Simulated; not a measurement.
The parent structure is a 16-atom supercell of ZnSe in the zinc blende structure (space group F-43m, No. 216; a = 5.6655 Å) at its relaxed geometry.

Calculations: unnamed code, r2SCAN, PAW, cutoff 500 eV, no spin-orbit coupling.

The change: one Li atom is added in an open site, starting 2.45 Å from the nearest host atom, atoms relaxed at fixed cell, starting from a slightly rattled geometry.

**Question.** How does this affect the final site of the added atom and largest displacement of a host atom from its site in the perfect cell?

**Answer.** The final site of the added atom amounts to 4 Se at 2.46 Å (tetrahedral); the largest displacement of a host atom from its site in the perfect cell comes out as 0.07 Å.

Other magnetic orders, which the real material may have, were not ruled out. In so small a cell the defect repeats every few ångströms: this is an ordered compound, not a dilute defect. Seeded moments were not kept for Li interstitial (started 2.45 Å from the nearest host atom). The defect cell is spin-polarised and ends with 0.0 μB.
